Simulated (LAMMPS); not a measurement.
Lattice thermal conductivity of random alloys, CdTe (zinc blende) with a share x of Te sites Se, at about 300 K (mean temperatures of the runs 290 to 302 K), 100 to 102 Å from hot to cold slab.

Method: classical MD, pair style sw, file CdTeZnSeHgS0.sw (LAMMPS).

| x | conductivity |
|---|---|
| 0.25 | 1.15 ± 0.10 W/(m K) |
| 0.5 | 0.8 ± 0.1 W/(m K) |
| 0.75 | 1.1 ± 0.1 W/(m K) |

Caution: lattice part alone, classical nuclei, a finite length: a lower bound where phonon paths are long.

Caution: the random arrangement on this lattice is imposed, and need not be a phase that exists in equilibrium.

The ± values are statistical; the model's systematic error is not in them.
